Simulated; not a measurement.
```
CELL_PARAMETERS angstrom
      3.87812     0.00000     0.00000
      0.00000     3.87812     0.00000
      0.00000     0.00000    33.03992
ATOMIC_POSITIONS crystal
  Sc 0.00000 0.00000 0.00276
  As 0.50000 0.50000 0.00394
  Sc 0.50000 0.50000 0.08677
  As 0.00000 0.00000 0.08547
  Sc 0.00000 0.00000 0.16884
  As 0.50000 0.50000 0.16935
  Sc 0.50000 0.50000 0.25239
  As 0.00000 0.00000 0.25188
  Sc 0.00000 0.00000 0.33447
  As 0.50000 0.50000 0.33576
  Sc 0.50000 0.50000 0.41847
  As 0.00000 0.00000 0.41729
  K  0.00000 0.00000 0.50884
  F  0.50000 0.50000 0.50026
  K  0.50000 0.50000 0.58762
  F  0.00000 0.00000 0.58961
  K  0.00000 0.00000 0.67013
  F  0.50000 0.50000 0.66939
  K  0.50000 0.50000 0.75110
  F  0.00000 0.00000 0.75185
  K  0.00000 0.00000 0.83361
  F  0.50000 0.50000 0.83163
  K  0.50000 0.50000 0.91239
  F  0.00000 0.00000 0.92097
```

Calculation: PBE (plane waves to 420 eV, PAW). No spin–orbit coupling. Its k-point mesh 10×10×1, Fermi–Dirac width 0.05 eV.

Question: This cell holds two materials in layers. Name them. One sets the in-plane lattice: how far is the bulk of the other strained, in plane and along the normal, when held on it?

Answer: A (001) superlattice of 6 layers of ScAs and 6 of KF (both in the rock salt type), in-plane lattice that of ScAs; the cell holds Sc6As6K6F6.
The strain of bulk KF held on this lattice, in plane and along the normal is +1.19 %, then -0.54 %.
